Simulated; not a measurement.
The structure below was relaxed with plane-wave PAW DFT at the PBE level (unnamed code 420 eV), without spin-orbit coupling, at a pressure of 3 GPa.

```yaml
crystal:
  lattice:
    - [2.91315, 0.00000, 0.00000]
    - [-1.45657, 2.52286, 0.00000]
    - [0.00000, 0.00000, 4.61315]
  atoms:
    - { symbol: Ti, position: [0.33333, 0.66667, 0.75000] }
    - { symbol: Ti, position: [0.66667, 0.33333, 0.25000] }
```

Question: Find the space group and the Wyckoff positions.

Answer: Space group P6₃/mmc (No. 194); a = b = 2.913 Å, c = 4.613 Å, α = β = 90.00°, γ = 120.00°

```csv
atom,site,symmetry,x,y,z
Ti,2d,-6m2,0.6667,0.3333,0.2500
```

Question: Describe the coordination.

Answer: The crystal has 2 atoms in its conventional cell. Lattice parameters: a = 2.9131 Å, b = 2.9131 Å, c = 4.6131 Å, α = 90.00°, β = 90.00°, γ = 120.00°. Ti is coordinated by 12 Ti at 2.855–2.913 Å (anticuboctahedral). (Neighbours: up to the widest gap in distance over summed covalent radii, below 1.35, at either atom.)

Each relaxation kept the symmetry of its starting cell; stability was not tested. No spin polarisation for Ti.
